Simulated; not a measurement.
KTaO3, response to strain

Base system: KTaO$_{3}$ in the cubic perovskite structure (space group Pm-3m, No. 221; a = 3.985 Å).

Strains are applied to the cell and any free atomic positions relax.

All numbers come from DFT with PBEsol, PAW potentials and a 420 eV plane-wave cutoff, no spin-orbit coupling.

```csv
isotropic strain (%),pressure (GPa)
-3,22.7
-2.4,?
-1.2,8.0
-0.6,3.8
0,0.0
```

Fit P = P₀ − Bδ + Cδ² with δ = (1 + ε)³ − 1 to the rows shown and predict the withheld row.

Least squares on the printed values gives P₀ = 0.0 GPa, B = 201 GPa, C = 678 GPa (largest residual 0.0 GPa); this predicts 17.5 GPa, and the run gives 17.4 GPa, in agreement.

No phonon test of stability was made.
